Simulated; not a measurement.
A computed series for NaCl: element substitutions

Consider NaCl in the rock salt structure (space group Fm-3m, No. 225).

```yaml
crystal:
  lattice:
    - [0.00000, 2.80101, 2.80101]
    - [2.80101, 0.00000, 2.80101]
    - [2.80101, 2.80101, 0.00000]
  atoms:
    - { symbol: Na, position: [0.00000, 0.00000, 0.00000] }
    - { symbol: Cl, position: [0.50000, 0.50000, 0.50000] }
```

Each row replaces one element on all its sites; cell and atoms are relaxed.

Levels (PAW): PBEsol (420 eV, no spin-orbit coupling); HSE06 (420 eV, scalar-relativistic without spin-orbit coupling).

Band gaps by level, all at the geometries relaxed with PBEsol:

```json
[
 {"case": "base", "PBEsol": "5.01 eV", "HSE06": "6.57 eV"},
 {"case": "Na → Al", "PBEsol": "zero", "HSE06": "0.72 eV"},
 {"case": "Cl → I", "PBEsol": "3.60 eV", "HSE06": "4.77 eV"},
 {"case": "Na → Li", "PBEsol": "6.35 eV", "HSE06": "7.96 eV"}
]
```

Single points use the geometry relaxed with PBEsol. HSE06 was sampled on its mesh, a few special points and the semilocal edge points, so its gap is an upper bound. Spin-orbit coupling, missing from the scalar runs, can matter with I. Whether these cells are dynamically stable was not tested. As relaxed here, AlCl is a hypothetical phase, not in the database extracts checked. All final runs are without spin polarisation. Gaps under 0.05 eV, about the width of the smearing, are given as zero. A zero or small gap of AlCl can be the functional's error rather than a property of the material.
